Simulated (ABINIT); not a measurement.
## ABINIT run on ZnS (R3m, 2 atoms in the cell): self-consistent single point

Method of the run: PBE, PAW (JTH v2.0 PBE PAW) (plane waves; ABINIT).

Input:

```
# ZnS, JTH v2.0 PBE PAW
pp_dirpath "./"
pseudos "Zn.GGA_PBE-JTH.xml, S.GGA_PBE-JTH.xml"
acell 3.8445749247 3.8445749247 3.8445749247 Angstrom
rprim
        -0.0000000000    0.7071067812    0.7071067812
         0.7071067812   -0.0000000000    0.7071067812
         0.7071067812    0.7071067812   -0.0000000000
natom 2
ntypat 2
znucl 30 16
typat 1 2
xcart
         0.0545475086    0.0545475086    0.0545475086
         2.5686338565    2.5686338565    2.5686338565
ecut 30
pawecutdg 60
pawxcdev 0
occopt 3
tsmear 0.00073499
nband 14
kptopt 1
ngkpt 4 4 4
nshiftk 1
shiftk 0 0 0
nstep 50
tolvrs 1.0e-12
prtwf 0
prtden 0
enunit 2
```

Output, abridged:

```
 Symmetries : space group R3 m (#160); Bravais hR (rhombohedral)

 -outvars: echo values of preprocessed input variables --------
            acell      7.2651937050E+00  7.2651937050E+00  7.2651937050E+00 Bohr
             ecut      3.00000000E+01 Hartree
           enunit           2
              ixc     -101130
         kptrlatt        4    0    0      0    4    0      0    0    4
          kptrlen      2.90607748E+01
            natom           2
            nband          14
            ngfft          36      36      36
          ngfftdg          54      54      54
             nkpt          13
            nstep          50
             nsym           6
           ntypat           2
           occopt           3
        pawecutdg      6.00000000E+01 Hartree
         pawxcdev           0
            rprim     -0.0000000000E+00  7.0710678120E-01  7.0710678120E-01
                       7.0710678120E-01 -0.0000000000E+00  7.0710678120E-01
                       7.0710678120E-01  7.0710678120E-01 -0.0000000000E+00
          spgroup         160
           tolvrs      1.00000000E-12
           tsmear      7.34990000E-04 Hartree
            typat      1  2
           useylm           1
             xred      5.3089999790E-03  5.3089999790E-03  5.3089999790E-03
                       2.4999999890E-01  2.4999999890E-01  2.4999999890E-01
            znucl       30.00000   16.00000

== DATASET  1 ==================================================================

 Real(R)+Recip(G) space primitive vectors, cartesian coordinates (Bohr,Bohr^-1):
 R(1)=  0.0000000  5.1372677  5.1372677  G(1)= -0.0973280  0.0973280  0.0973280
 R(2)=  5.1372677  0.0000000  5.1372677  G(2)=  0.0973280 -0.0973280  0.0973280
 R(3)=  5.1372677  5.1372677  0.0000000  G(3)=  0.0973280  0.0973280 -0.0973280
 Unit cell volume ucvol=  2.7116061E+02 bohr^3
 Angles (23,13,12)=  6.00000000E+01  6.00000000E+01  6.00000000E+01 degrees

 Coarse grid specifications (used for wave-functions):

 getcut: wavevector=  0.0000  0.0000  0.0000  ngfft=  36  36  36
         ecut(hartree)=     30.000   => boxcut(ratio)=   2.00969

 Fine grid specifications (used for densities):

 getcut: wavevector=  0.0000  0.0000  0.0000  ngfft=  54  54  54
         ecut(hartree)=     60.000   => boxcut(ratio)=   2.13233

   2.06649828E+02                                ecore*ucvol(ha*bohr**3)

_setup2: Arith. and geom. avg. npw (full set) are    2124.922    2124.892

--- !BeginCycle
solver: {iscf: 17, nstep: 50, nline: 4, wfoptalg: 10, }
tolerances: {tolvrs: 1.00E-12, }
...

     iter   Etot(hartree)      deltaE(h)  residm     nres2
 ETOT  1  -74.151633682999    -7.415E+01 9.540E+00 7.389E+00
 ETOT  2  -74.711160907596    -5.595E-01 2.090E-01 7.564E+00
 ETOT  3  -74.695950083184     1.521E-02 1.031E-01 2.255E+00
 ETOT  4  -74.694397635689     1.552E-03 3.158E-02 5.517E-01
 ETOT  5  -74.693778164525     6.195E-04 1.831E-02 1.815E-01
 ETOT  6  -74.693727534645     5.063E-05 3.824E-03 1.301E-02
   [... 22 lines left out ...]
 ETOT 29  -74.693750955345     6.082E-12 2.933E-05 1.205E-11
 ETOT 30  -74.693750955346    -1.037E-12 1.545E-06 2.241E-11
 ETOT 31  -74.693750955345     8.384E-13 1.961E-05 3.836E-12
 ETOT 32  -74.693750955346    -5.969E-13 1.036E-06 3.177E-12
 ETOT 33  -74.693750955346     1.279E-13 1.431E-05 7.918E-13

 At SCF step   33       nres2   =  7.92E-13 < tolvrs=  1.00E-12 =>converged.

 Cartesian components of stress tensor (hartree/bohr^3)
  sigma(1 1)= -1.74143155E-05  sigma(3 2)= -2.18728154E-05
  sigma(2 2)= -1.74143155E-05  sigma(3 1)= -2.18728154E-05
  sigma(3 3)= -1.74143155E-05  sigma(2 1)= -2.18728154E-05

 ----iterations are completed or convergence reached----

 reduced coordinates (array xred) for    2 atoms
       0.005308999979      0.005308999979      0.005308999979
       0.249999998902      0.249999998902      0.249999998902
 cartesian forces (eV/Angstrom) at end:
    1     -0.17526591489953    -0.17526591489953    -0.17526591489953
    2      0.17526591489953     0.17526591489953     0.17526591489953
 frms,max,avg= 1.7526591E-01 1.7526591E-01   4.723E-05  4.723E-05  4.723E-05 e/A
 length scales=  7.265193705042  7.265193705042  7.265193705042 bohr
              =  3.844574924700  3.844574924700  3.844574924700 angstroms
 Fermi (or HOMO) energy (hartree) =   0.23480   Average Vxc (hartree)=  -0.34042
 Eigenvalues (hartree) for nkpt=  13  k points:
 kpt#   1, nband= 14, wtk=  0.01563, kpt=  0.0000  0.0000  0.0000 (reduced coord)
  -0.29091   -0.04517   -0.04299   -0.04299   -0.02629   -0.02629    0.18544    0.18851
   0.18851    0.26146    0.42079    0.42079    0.42286    0.61326
      occupation numbers for kpt#   1
   2.00000    2.00000    2.00000    2.00000    2.00000    2.00000    2.00000    2.00000
   2.00000    0.00000    0.00000    0.00000    0.00000    0.00000
 prteigrs : prtvol=0 or 1, do not print more k-points.

 Fermi (or HOMO) energy (eV) =   6.38932   Average Vxc (eV)=  -9.26321
 Eigenvalues (   eV  ) for nkpt=  13  k points:
 kpt#   1, nband= 14, wtk=  0.01563, kpt=  0.0000  0.0000  0.0000 (reduced coord)
  -7.91598   -1.22911   -1.16993   -1.16993   -0.71531   -0.71531    5.04608    5.12948
   5.12948    7.11477   11.45021   11.45021   11.50672   16.68774
 prteigrs : prtvol=0 or 1, do not print more k-points.

--- !EnergyTerms
comment             : Components of total free energy in Hartree
kinetic             :  1.10216045115416E+01
hartree             :  2.13864715916117E+01
xc                  : -5.43048039980834E+00
Ewald energy        : -4.57755613570185E+01
psp_core            :  7.62093842929855E-01
local_psp           : -7.49267165458417E+01
spherical_terms     :  1.82688373762249E+01
internal            : -7.46937509803603E+01
'-kT*entropy'       :  5.64479497511144E-16
total_energy        : -7.46937509803603E+01
total_energy_eV     : -2.03252032986984E+03
...

-Cartesian components of stress tensor (GPa)         [Pressure=  5.1235E-01 GPa]
- sigma(1 1)= -5.12346765E-01  sigma(3 2)= -6.43520338E-01
- sigma(2 2)= -5.12346765E-01  sigma(3 1)= -6.43520338E-01
- sigma(3 3)= -5.12346765E-01  sigma(2 1)= -6.43520338E-01

 Calculation completed.
```

The run converged in 33 iterations.

The starting cell has typed, rounded lattice constants, without a prior relaxation at this level. Its lattice was rescaled by up to half a per cent. One atom was moved a little off its site on purpose.

Cost on one core of a shared machine: roughly 50 s.
